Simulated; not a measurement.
The reference is ZrO₂ in the fluorite structure (space group Fm-3m, No. 225; a = 5.1159 Å). Axes: x, y, z lie along the cube axes.

Computed with an electronic-structure code, PBE, PAW, cutoff 420 eV, without spin-orbit coupling.

For the base:

| Quantity | Result |
|---|---|
| Pressure | 0.00 GPa |
| Band gap | 3.32 eV |

One thing is altered: biaxial strain +1.56 %, plane normal [110], relaxed out of plane (Cartesian); in-plane vectors clamped, the third vector and the atoms free.

Question: Estimate the effect on the pressure and band gap.

Answer: The pressure (mean of the normal stresses, compression positive) goes from zero to -3.78 GPa; the band gap shrinks by 0.17 eV (3.32 eV → 3.15 eV).

A biaxial case was relaxed in a doubled cell and then solved in the primitive one. No phonon test of stability was made. This is not the structure that ZrO2 has at room temperature and ambient pressure.
